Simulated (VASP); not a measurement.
MgSe: energy against strain

MgSe (rock salt, Fm-3m, 20.209 Å³/atom and stress up to 0.01 GPa in the relaxed cell, cube axes along x, y and z) under an equal strain ε along x and y, with z held. PBEsol in VASP (plane waves, PAW), 480 eV, 10×10×10 Γ-centred mesh, Gaussian smearing 0.05 eV; ions are relaxed, or left where forces stay under 0.02 eV/Å, within the symmetry of each cell.

Here s stands for strain and y for E less E0.

```
strain (%)  E less E0 (meV/atom)
----------  --------------------
-1.50                       4.96
-1.00                       2.19
-0.50                       0.55
0.00                        0.00
0.50                        0.47
1.00                        1.91
1.50                        4.26
3.00                           ?
```

### Question
Using a parabola, estimate the missing y at s = 3.00 from the other rows, showing the fit.

### Answer
Least squares gives y = -0.001 - 0.1957·s + 2.0495·s². Residuals (row less fit): 0.056, -0.054, -0.059, 0.001, 0.056, 0.057, -0.057; standard error 0.069 (degrees of freedom: 4). Twice the quadratic coefficient over the volume, 2 × 2.0495 meV × 10⁴ × 0.1602 / 20.209 Å³, is the elastic constants 2(C11 + C12) = 325 ± 5 GPa (± standard error of the fit, which holds the terms cut off). At the withheld row, y = -0.001 - 0.1957 × 3.0 + 2.0495 × 3.0² = 17.857 meV/atom. The calculation gives 16.33 meV/atom, 1.527 meV/atom below the prediction (9.4 % of the range of y in the table). The row lies outside the fitted rows, so this is an extrapolation. From the scatter of the fitted rows alone, a prediction at this place has a standard error of 0.265 meV/atom, so the miss is 5.8 times that.

A polynomial of degree 3 through the 12 other runs of the series gives 16.26 there, so most of the miss is curvature that the fit leaves out. Rows are the converged runs of the series near zero and its far end, less any whose ions stayed unrelaxed beside relaxed ones; series whose fitted rows scatter by over a few per cent of the range, as at a crossing or softening among them, aren't shown in this form. Most that stay on the fit to the last digits aren't either.
